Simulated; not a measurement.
(Al,Ga,In)As alloys, zinc blende start, 16-atom cells

Cells and atoms relaxed. Order is of the mixed sites (0 random, negative unlike neighbours favoured); cells of high symmetry are ordered arrangements. Sheared cells and those that changed their type are left out. Enthalpies are against end members in the zinc blende type.

Level of theory: PBE (plane waves to 420 eV, PAW). No spin–orbit coupling; PBE gaps are too small against experiment.

| site fractions | space group | order in the first shell | volume (Å³/atom) | mixing enthalpy (meV a site of the first mixed sublattice) | PBE gap (eV) |
|---|---|---|---|---|---|
| (1) Al 0.000, Ga 0.500, In 0.500 | Ima2 | -0.17 | 26.62 | 49 | 0.01 |
| (2) Al 0.125, Ga 0.250, In 0.625 | Imm2 | -0.18 | 27.26 | 39 | 0.02 |
| (3) Al 0.250, Ga 0.375, In 0.375 | Cm | -0.14 | 25.79 | 55 | 0.02 |
| (4) Al 0.250, Ga 0.375, In 0.375 | Cm | -0.08 | 25.80 | 53 | 0.00 |
| (5) Al 0.250, Ga 0.375, In 0.375 | F222 | -0.27 | 25.75 | 44 | 0.07 |
| (6) Al 0.250, Ga 0.375, In 0.375 | Cm | -0.08 | 25.79 | 53 | 0.02 |
| (7) Al 0.375, Ga 0.250, In 0.375 | Cm | -0.14 | 25.72 | 52 | 0.20 |
| (8) Al 0.500, Ga 0.125, In 0.375 | Cm | -0.12 | 25.67 | 50 | 0.40 |
